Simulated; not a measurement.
Starting structure for CH4 on the 1x1 (101) surface of anatase TiO2 (cut with top plane O), one in a 2x1 cell, started at the site 'over Ti at depth 0.9 Å'.

Host crystal: anatase TiO2, with a band gap (PBE, scalar-relativistic without spin-orbit coupling).

```
CELL_PARAMETERS angstrom
      7.59752     0.00000     0.00000
      1.89938     5.20899     0.00000
      0.00000     0.00000    28.50000
ATOMIC_POSITIONS crystal
  O  0.14089 0.43645 0.33526
  O  0.64089 0.43645 0.33526
  Ti 0.06428 0.74287 0.36727
  Ti 0.56428 0.74287 0.36727
  O  0.28898 0.84409 0.35911
  O  0.78898 0.84409 0.35911
  O  0.46828 0.12690 0.38395
  O  0.96828 0.12690 0.38395
  Ti 0.19890 0.20438 0.38398
  Ti 0.69890 0.20438 0.38398
  O  0.11103 0.55589 0.41952
  O  0.61103 0.55589 0.41952
  O  0.21927 0.12291 0.45736
  O  0.71927 0.12291 0.45736
  Ti 0.13521 0.45918 0.48977
  Ti 0.63521 0.45918 0.48977
  O  0.36508 0.53967 0.49123
  O  0.86508 0.53967 0.49123
  O  0.04246 0.83018 0.50877
  O  0.54246 0.83018 0.50877
  Ti 0.27233 0.91067 0.51023
  Ti 0.77233 0.91067 0.51023
  O  0.18826 0.24694 0.54264
  O  0.68826 0.24694 0.54264
  O  0.29651 0.81396 0.58048
  O  0.79651 0.81396 0.58048
  Ti 0.20863 0.16547 0.61602
  Ti 0.70863 0.16547 0.61602
  O  0.43926 0.24295 0.61605
  O  0.93926 0.24295 0.61605
  O  0.11856 0.52576 0.64089
  O  0.61856 0.52576 0.64089
  Ti 0.34325 0.62698 0.63273
  Ti 0.84325 0.62698 0.63273
  O  0.26665 0.93341 0.66474
  O  0.76665 0.93341 0.66474
  C  0.34325 0.62699 0.76088
  H  0.47882 0.62699 0.74825
  H  0.23266 0.79823 0.74825
  H  0.31828 0.45574 0.74825
  H  0.34325 0.62699 0.79913
```

Computed with PBE with D3(BJ) dispersion (plane waves to 420 eV, PAW).

Set-up: 41 atoms, 9.4 Å thick at the start under the adsorbate (thin: gaps and levels are the slab's own); mesh 3x4x1; 0.01 eV smearing; dipole correction on; 14 atoms held, the rest relaxed; no symmetry held; no spin, no spin-orbit, no U. Held atoms (counted from 1): 1, 2, 3, 4, 5, 6, 7, 8, 9, 10, 11, 12, 13, 14.

Problem. Which atoms move most when this structure relaxes, how far, and what energy is gained?

Solution. the energy falls by 0.12 eV. At the end no host atom lies within bonding distance. In D3-corrected PBE it is, or lies within 0.03 eV of, the lowest of the starts that converged. Moves over a fifth of the largest (Å, atoms counted from 1):

| atom | Δx | Δy | Δz |
|---|---|---|---|
| H41 | 0.01 | -1.44 | -0.66 |
| H40 | 0.14 | -1.30 | -0.78 |
| H39 | -0.29 | -1.36 | -0.47 |
| C37 | -0.06 | -1.26 | -0.65 |
| H38 | -0.11 | -0.95 | -0.65 |

Path of the relaxation:

```csv
step,E − E_final (eV),largest force component (eV/Å)
1,0.115,0.178
3,0.079,0.204
5,0.052,0.089
7,0.038,0.025
8,0.025,0.030
10,0.008,0.224
12,0.001,0.063
15,0.000,0.015
```
